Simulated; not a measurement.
Crystal: HfO₂ (P4_2/nmc, 6 atoms a cell, 10.9 Å³ an atom, 4 GPa at this level); both levels run on this one cell.

Complex bands along the normal of (001) by the program (plane waves, PAW, no spin-orbit coupling). r2SCAN gives a gap of 5.31 eV and a slowest mid-gap decay of 0.378 1/Å.

### Question
What does PBE give on the same cell, and what does that do to the current through 2 nm?

### Answer
Gap 4.77 eV, κ = 0.357 1/Å. The mid-gap transmission through 2 nm changes by exp(2 × 20 × (0.378 − 0.357)) = a factor of 2.3 against r2SCAN.

The program is an electronic-structure code.
